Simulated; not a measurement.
Refining one setting for SiO₂ (C222_1, 12 atoms in the cell)

```
CELL_PARAMETERS angstrom
      2.48693    -4.50315     0.00000
      2.48693     4.50315     0.00000
      0.00000     0.00000     8.13569
ATOMIC_POSITIONS crystal
  Si 0.42524 0.75950 0.56264
  Si 0.57476 0.24050 0.06264
  Si 0.75950 0.42524 0.43736
  Si 0.24050 0.57476 0.93736
  O  0.12525 0.64033 0.45157
  O  0.87475 0.35967 0.95157
  O  0.64033 0.12525 0.54843
  O  0.35967 0.87475 0.04843
  O  0.67027 0.32973 0.25000
  O  0.32973 0.67027 0.75000
  O  0.38920 0.38920 0.00000
  O  0.61080 0.61080 0.50000
```

Method: PBE0, default PAW files made with PBE (plane waves).

The starting cell comes from a database of computed structures (which also holds hypothetical and non-ambient phases and stackings), without a prior relaxation at this level. Its lattice was rescaled by a random factor within 2.5 % of one. In the base run, with a pressure of about 3 GPa the cell is away from its equilibrium volume at this level. The program's pressure includes its estimate of the finite-basis (Pulay) stress.

Held fixed: basis.ecutwfc = 420 eV; hamiltonian.xc = pbe0; hamiltonian.pseudopotentials = {kind: paw} (the program's default PAW files); scf.occupations.method = fixed.

ΔF is the free energy per atom less that of the last row (5 5 3).

The series runs over kpoints.mp_grid.grid = 2 2 1; 3 3 2; 4 4 2; 4 4 3; 5 5 3.

Question: From which setting on does the gap on the mesh stay within 0.02 eV of the last one?

Answer: From kpoints.mp_grid.grid = 3 3 2 on; the one before it is off by 0.024 eV.

```tsv
kpoints.mp_grid.grid	ΔF (meV/atom)	pressure (GPa)	largest force (eV/Å)	gap on the mesh (eV)	k-points
2 2 1	4.3	3.21	0.170	8.140	3
3 3 2	0.02	3.18	0.159	8.119	8
4 4 2	0.01	3.18	0.159	8.119	14
4 4 3	-0.01	3.18	0.159	8.117	14
5 5 3	0.00	3.18	0.159	8.117	18
```

Gaps are taken between levels on the mesh.

Keys are those of the program.
